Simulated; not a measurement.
Consider Mg2Ge in the anti-fluorite structure (space group Fm-3m, No. 225; a = 6.421 Å).

Now apply this change: a hydrostatic pressure of 0.3 GPa.

Levels (PAW): PBE (420 eV, no spin-orbit coupling); PBE+SOC (420 eV, noncollinear with spin-orbit coupling).

The geometry is relaxed with PBE.

| Quantity | Result |
|---|---|
| PBE electron mass | 0.55 mₑ along k, 0.19 mₑ across (at X) |
| PBE lowest conduction level above the VBM at special points | X 0.16 eV; U 0.71 eV; K 0.71 eV; L 0.96 eV |
| PBE smallest direct gap | 0.98 eV |

**Question.** What does PBE+SOC give at this geometry for the electron mass, lowest conduction level above the VBM at special points and smallest direct gap?

**Answer.** The electron mass remains 0.55 mₑ along k, 0.19 mₑ across (at X); the lowest conduction level above the VBM at special points goes from X 0.16 eV; U 0.71 eV; K 0.71 eV; L 0.96 eV to X 0.10 eV; U 0.65 eV; K 0.65 eV; L 0.90 eV; the smallest direct gap shrinks by 0.06 eV to 0.92 eV. The threefold valence maximum splits by Δso ≈ 0.19 eV.

Single points use the geometry relaxed with PBE. Differences between runs with and without spin-orbit coupling are approximate. Load acts through the strain it causes; cell and atoms are relaxed under it. Masses are band curvatures over ±0.01 Å⁻¹ around the edge. Along k means along the line from Γ to the band edge. Stability against distortions was not tested. A zero or small gap of Mg2Ge can be the functional's error rather than a property of the material.
